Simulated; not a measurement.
Take Li$_{2}$Se in the anti-fluorite structure (space group Fm-3m, No. 225; a = 6.0063 Å) as the base. Axes: x, y, z lie along the cube axes.

Level of theory: PBE, PAW, 420 eV (no spin-orbit coupling).

For the base:

| Property | Result |
|---|---|
| Band gap | 2.98 eV |

One thing is altered: tensor shear ε_xy = +1.71 % (engineering shear γ = 0.0342); the atoms relax in the strained cell.

Question: What happens to the stress, band gap, largest internal atomic displacement and energy relative to the base?

Answer: The stress (xx, yy, zz, yz, xz, xy; compression positive) amounts to (0.03, 0.03, 0.03, 0.00, 0.00, -0.95) GPa; the band gap falls by 0.076 eV, from 2.98 eV to 2.91 eV; the largest internal atomic displacement is 0.013 Å; the energy rises by 1.8 meV/atom.

No phonon test of stability was made.
